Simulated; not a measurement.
## Pressure series in PbTiO3

Start from PbTiO3 in the cubic perovskite structure (space group Pm-3m, No. 221; a = 3.967 Å).

Cell and atoms are relaxed at each pressure.

Calculations: PBE (plane waves to 420 eV, PAW, without spin-orbit coupling), earlier PAW set.

```json
[
 {"variant": "base", "band gap": "1.66 eV", "width of the top valence band": "1.20 eV", "density": "8.06 g/cm³"},
 {"variant": "pressure −2 GPa", "band gap": "1.67 eV", "width of the top valence band": "1.16 eV", "density": "7.97 g/cm³"},
 {"variant": "pressure −1 GPa", "band gap": "1.67 eV", "width of the top valence band": "1.18 eV", "density": "8.02 g/cm³"},
 {"variant": "pressure 1.8 GPa", "band gap": "1.65 eV", "width of the top valence band": "1.23 eV", "density": "8.15 g/cm³"},
 {"variant": "pressure 4.2 GPa", "band gap": "1.64 eV", "width of the top valence band": "1.27 eV", "density": "8.25 g/cm³"},
 {"variant": "pressure 9 GPa", "band gap": "1.60 eV", "width of the top valence band": "1.35 eV", "density": "8.45 g/cm³"},
 {"variant": "pressure 18 GPa", "band gap": "1.54 eV", "width of the top valence band": "1.48 eV", "density": "8.79 g/cm³"},
 {"variant": "pressure 30 GPa", "band gap": "1.45 eV", "width of the top valence band": "1.64 eV", "density": "9.18 g/cm³"},
 {"variant": "pressure 45 GPa", "band gap": "1.32 eV", "width of the top valence band": "1.82 eV", "density": "9.61 g/cm³"},
 {"variant": "pressure 60 GPa", "band gap": "1.20 eV", "width of the top valence band": "1.98 eV", "density": "10.00 g/cm³"}
]
```

With Pb present, leaving out spin-orbit coupling can change the band edges. Load acts through the strain it causes; cell and atoms are relaxed under it. No phonon test of stability was made. No other phases were tried under pressure. All final runs are without spin polarisation. Many cubic perovskites are stable only at high temperature; tilts and polar distortions were not tested. This is not the structure that PbTiO3 has at room temperature and ambient pressure.

The program is a quantum-chemistry and plane-wave code.
